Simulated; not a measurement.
MgTe (zinc blende type) under epitaxial strain on (111)

In-plane vectors held, the normal and the atoms relaxed at PBE; strains carry about 0.1 % of mesh error. Materials are held in the type named, stable or not.

Methods: PBE (plane waves to 420 eV, PAW); PBE with spin-orbit coupling (plane waves to 420 eV, PAW); HSE06 (plane waves to 420 eV, PAW); HSE06 with spin-orbit coupling (plane waves to 420 eV, PAW). Geometries and values that name no level are of the first. Values not marked SOC have no spin–orbit coupling. HSE06 ran on meshes of its own (6×6×2); its edges and gaps are taken over the mesh and over extra points off it, mostly where PBE has its edges.

```json
[
 {"in-plane lattice of": "ZnTe", "strain a1 (%)": "-5.07", "strain a2 (%)": "-5.07", "strain along the normal (%)": "+4.00", "PBE gap (eV)": "2.20", "HSE06 gap (eV)": "–", "HSE06+SOC gap (eV)": "–"},
 {"in-plane lattice of": "CdSe", "strain a1 (%)": "-4.82", "strain a2 (%)": "-4.82", "strain along the normal (%)": "+3.81", "PBE gap (eV)": "2.22", "HSE06 gap (eV)": "3.05", "HSE06+SOC gap (eV)": "–"},
 {"in-plane lattice of": "HgSe", "strain a1 (%)": "-3.83", "strain a2 (%)": "-3.83", "strain along the normal (%)": "+3.01", "PBE gap (eV)": "2.28", "HSE06 gap (eV)": "3.12", "HSE06+SOC gap (eV)": "–"},
 {"in-plane lattice of": "CdTe", "strain a1 (%)": "+1.69", "strain a2 (%)": "+1.69", "strain along the normal (%)": "-1.34", "PBE gap (eV)": "2.12", "HSE06 gap (eV)": "2.95", "HSE06+SOC gap (eV)": "2.71"},
 {"in-plane lattice of": "InSb", "strain a1 (%)": "+1.94", "strain a2 (%)": "+1.94", "strain along the normal (%)": "[?]", "PBE gap (eV)": "2.09", "HSE06 gap (eV)": "2.92", "HSE06+SOC gap (eV)": "2.69"},
 {"in-plane lattice of": "HgTe", "strain a1 (%)": "+2.17", "strain a2 (%)": "+2.17", "strain along the normal (%)": "-1.70", "PBE gap (eV)": "2.07", "HSE06 gap (eV)": "2.89", "HSE06+SOC gap (eV)": "–"}
]
```

Problem. Complete the blanks.

Solution. 
- InSb, strain along the normal (%): -1.53
